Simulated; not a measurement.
Reference: BaTiO3 (Pm-3m), PBEsol, rigid bands (plane waves, PAW, scalar-relativistic); axes and stresses refer to this cell.

```
BaTiO3
1.0
    3.96987     0.00000     0.00000
    0.00000     3.96987     0.00000
    0.00000     0.00000     3.96987
Ba Ti O
1 1 3
Cartesian
  1.98493   1.98493   1.98493
  0.00000   0.00000   0.00000
  1.98493   0.00000   0.00000
  0.00000   1.98493   0.00000
  0.00000   0.00000   1.98493
```

The Seebeck coefficient, p-type 1e19 cm⁻³ is 547 μV/K. The Seebeck coefficient, n-type 1e19 cm⁻³ comes out as -408 μV/K. The hole conductivity mass is 1.91 mₑ.

Change: biaxial strain xx = yy = -1.5 %, z clamped with spin-orbit coupling. What happens to Seebeck coefficient, p-type 1e19 cm⁻³, Seebeck coefficient, n-type 1e19 cm⁻³, hole conductivity mass?

Seebeck coefficient, p-type 1e19 cm⁻³ falls to 527 μV/K; Seebeck coefficient, n-type 1e19 cm⁻³ drops in size to -394 μV/K; hole conductivity mass decreases to 1.61 mₑ.

Change: biaxial strain xx = yy = -3 %, z clamped with spin-orbit coupling. What happens to Seebeck coefficient, p-type 1e19 cm⁻³, Seebeck coefficient, n-type 1e19 cm⁻³, hole conductivity mass?

Seebeck coefficient, p-type 1e19 cm⁻³ drops to 468 μV/K; Seebeck coefficient, n-type 1e19 cm⁻³ shrinks in size to -376 μV/K; hole conductivity mass drops to 1.33 mₑ.

Masses are for dilute carriers at 300 K, harmonic means over directions unless an axis is named. Seebeck coefficients are averages over directions, which differ in the strained cells, for the stated density at 300 K, with one relaxation time for all states and whether or not that doping can be reached. Spin-orbit coupling is left out unless a row names it. The structure type is held under load, also where the real crystal would transform.

BaTiO3 (Pm-3m) is not the form stable at room temperature and pressure; it is a metastable, high-pressure, high- or low-temperature or hypothetical form.
